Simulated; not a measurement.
```yaml
crystal:
  lattice:
    - [3.15929, 0.00000, 0.00000]
    - [1.57964, 2.73603, 0.00000]
    - [0.00000, 0.00000, 13.41099]
  atoms:
    - { symbol: W, position: [0.33333, 0.33333, 0.25000] }
    - { symbol: W, position: [0.66667, 0.66667, 0.75000] }
    - { symbol: Se, position: [0.33333, 0.33333, 0.62187] }
    - { symbol: Se, position: [0.66667, 0.66667, 0.12187] }
    - { symbol: Se, position: [0.66667, 0.66667, 0.37813] }
    - { symbol: Se, position: [0.33333, 0.33333, 0.87813] }
```

No spin polarisation.

Computed with r2SCAN+rVV10, PAW, 500 eV (no spin-orbit coupling), earlier PAW set. Γ-centred 11×11×3 mesh, Fermi–Dirac width 0.05 eV.

Q: Predict the band gap and width of the top valence band.

A: 
```json
{
  "band_gap": "1.09 eV",
  "width_of_the_top_valence_band": "1.25 eV"
}
```

Spin-orbit coupling, missing from the scalar runs, can matter with W. The cells carry an imposed strain or load. Whether these cells are dynamically stable was not tested. The cell was made from WSe2 in the 2H-MoS2 type structure (space group P6_3/mmc, No. 194; layered, stacked along the Cartesian z axis) by this change: biaxial strain −4.25 %, plane normal [001], relaxed out of plane.
